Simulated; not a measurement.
Step 3 of the relaxation of Si on the Se site in monolayer 1H WSe2, charge 0: positions (Å) and forces (eV/Å). The numbers are results of PBE, PAW (plane waves to 420 eV), not measurements. 3×3×1 Γ-centred k-points, no spin polarisation. The relaxation began from host sites, with small random moves.

```
48
Lattice="13.2809 0.0000 0.0000 -6.6404 11.5016 0.0000 0.0000 0.0000 20.0000" Properties=species:S:1:pos:R:3:forces:R:3 pbc="T T T"
W     -0.0437     1.9788    10.0197   -0.6463    0.0375   -0.3606
Si     1.6661     0.9605    11.3382   -0.0372   -0.0139    0.0943
Se     1.6622     0.9430     8.3820   -0.0792    0.0256    0.1045
W     -1.6708     4.8050    10.0056    0.0636    0.0186   -0.0681
Se    -0.0068     3.8889    11.6888   -0.0475   -0.1884    0.2309
Se    -0.0116     3.8792     8.3095    0.0494   -0.1209    0.0548
W     -3.3243     7.6502    10.0053    0.1735    0.1852   -0.0437
Se    -1.6543     6.7141    11.6863   -0.0723    0.0007    0.0016
Se    -1.6576     6.7146     8.3270   -0.0649   -0.0270   -0.0150
W     -4.9572    10.4600    10.0371   -0.2303   -0.2697   -0.7205
Se    -3.2758     9.5714    11.6835   -0.1429   -0.2134    0.3724
Se    -3.2955     9.5595     8.3119   -0.0549    0.0055    0.0906
W      3.3699     1.9521     9.9993    0.5505    0.2546   -0.3006
Se     4.9757     0.9555    11.6856    0.1644   -0.1216    0.0184
Se     5.0078     0.9407     8.3226   -0.0791   -0.0033   -0.0104
W      1.6457     4.8021    10.0125    0.1723    0.1637   -0.1640
Se     3.3084     3.8362    11.6809    0.0040    0.1858    0.1795
Se     3.3167     3.8778     8.3172   -0.0431   -0.1231    0.0251
W      0.0012     7.6717    10.0024   -0.0196    0.0175    0.0735
Se     1.6542     6.7226    11.6885    0.0309   -0.0360   -0.0196
Se     1.6587     6.7139     8.3289    0.0182    0.0052    0.0106
W     -1.6570    10.5237    10.0099    0.2339    0.2429   -0.1404
Se     0.0108     9.5811    11.6897   -0.0164    0.0204   -0.0695
Se     0.0087     9.5862     8.3245   -0.0484   -0.0175    0.0120
W      6.6536     1.9089    10.0050   -0.1439   -0.0757    0.0848
Se     8.2983     0.9500    11.6979   -0.0310    0.0440   -0.0469
Se     8.2956     0.9553     8.3175    0.0378    0.0326    0.0422
W      4.9742     4.8078    10.0121   -0.0924   -0.0282   -0.0797
Se     6.6358     3.8319    11.6817   -0.0018   -0.0018    0.0468
Se     6.6320     3.8339     8.3365   -0.0022    0.0031   -0.0223
W      3.3171     7.6750    10.0101   -0.0060   -0.0709   -0.0311
Se     4.9668     6.7150    11.6965    0.0250   -0.0402    0.0273
Se     4.9718     6.7142     8.3237    0.0128   -0.0247    0.0840
W      1.6632    10.5475    10.0034   -0.0296   -0.0344    0.0972
Se     3.3044     9.5799    11.6975   -0.0104    0.0155    0.0033
Se     3.3190     9.5846     8.3250   -0.0290   -0.0120    0.0077
W      9.9356     1.9177    10.0082    0.1382   -0.0708    0.0233
Se    11.6104     0.9542    11.6844   -0.0563    0.0476    0.0840
Se    11.5920     0.9511     8.3383    0.1429    0.0065    0.0425
W      8.2945     4.7932    10.0081    0.0195    0.0097   -0.0428
Se     9.9500     3.8380    11.6869    0.0222   -0.0182    0.0082
Se     9.9523     3.8355     8.3273   -0.0096   -0.0124    0.0279
W      6.6270     7.6496    10.0127   -0.0039    0.1649   -0.0639
Se     8.2979     6.6993    11.6886   -0.0386    0.0427    0.0599
Se     8.2896     6.7067     8.3245   -0.0043   -0.0258    0.0466
W      4.9587    10.5282    10.0217    0.0210    0.2389   -0.2542
Se     6.6157     9.5919    11.6718    0.0655   -0.2730    0.4421
Se     6.6158     9.5671     8.3364    0.0959    0.0545    0.0563
```

The cell's energy here lies 0.16 eV above the relaxed end, reached after 7 steps.
